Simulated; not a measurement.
CaSe: response to strain

Base system: CaSe in the rock salt structure (space group Fm-3m, No. 225; a = 5.9579 Å). Axes: x, y, z lie along the cube axes.

Strains are applied to the cell and any free atomic positions relax.

Method: PBE, PAW, cutoff 420 eV, without spin-orbit coupling.

Notes on the quantities. energy relative to the base: free energy F.

| variant | energy relative to the base | shortest interatomic distance | gap character |
|---|---|---|---|
| base | 0 meV/atom | 2.979 Å | indirect, Γ → X |
| uniaxial strain ε_zz = −2.50 % | +6.0 meV/atom | 2.904 Å | indirect, Γ → M |
| uniaxial strain ε_zz = −2.00 % | [?] | 2.919 Å | indirect, Γ → M |
| uniaxial strain ε_zz = −1.50 % | [?] | 2.934 Å | indirect, Γ → M |
| uniaxial strain ε_zz = −1.00 % | [?] | 2.949 Å | indirect, Γ → M |
| uniaxial strain ε_zz = −0.50 % | +0.2 meV/atom | 2.964 Å | indirect, Γ → M |
| uniaxial strain ε_zz = +0.50 % | +0.2 meV/atom | 2.979 Å | indirect, Γ → X |
| uniaxial strain ε_zz = +1.00 % | +0.8 meV/atom | 2.979 Å | indirect, Γ → X |
| uniaxial strain ε_zz = +2.00 % | +3.2 meV/atom | 2.979 Å | indirect, Γ → X |
| uniaxial strain ε_zz = +3.00 % | +6.8 meV/atom | 2.979 Å | indirect, Γ → X |

Q: Fill in the withheld entries from the trend.

A: 
- uniaxial strain ε_zz = −2.00 %, energy relative to the base: +3.8 meV/atom
- uniaxial strain ε_zz = −1.50 %, energy relative to the base: +2.1 meV/atom
- uniaxial strain ε_zz = −1.00 %, energy relative to the base: +0.9 meV/atom

Stability against distortions was not tested. k-point labels follow each cell's own Brillouin zone.
